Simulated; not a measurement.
## Re, point defects

Consider a 16-atom supercell of Re in the hcp (Mg type) structure (space group P6_3/mmc, No. 194; a = 2.751 Å, c = 4.441 Å) at its relaxed geometry.

One neutral defect a cell, atoms relaxed at fixed cell.

The values are results of PBEsol, PAW, 420 eV (no SOC), not measurements.

```csv
variant,pressure,largest displacement of a host atom from its site in the perfect cell
perfect supercell,0.1 GPa,–
H interstitial (started 1.94 Å from the nearest host atom),3.3 GPa,0.05 Å
Sb on a Re site,7.2 GPa,0.11 Å
"Li interstitial (started 1.64 Å from the nearest host atom), symmetric start",15.8 GPa,0.34 Å
```

In so small a cell the defect repeats every few ångströms: this is an ordered compound, not a dilute defect. Defects with a symmetric start kept the site's symmetry and may sit on a saddle; the others started slightly shaken. The final runs are not spin-polarised.
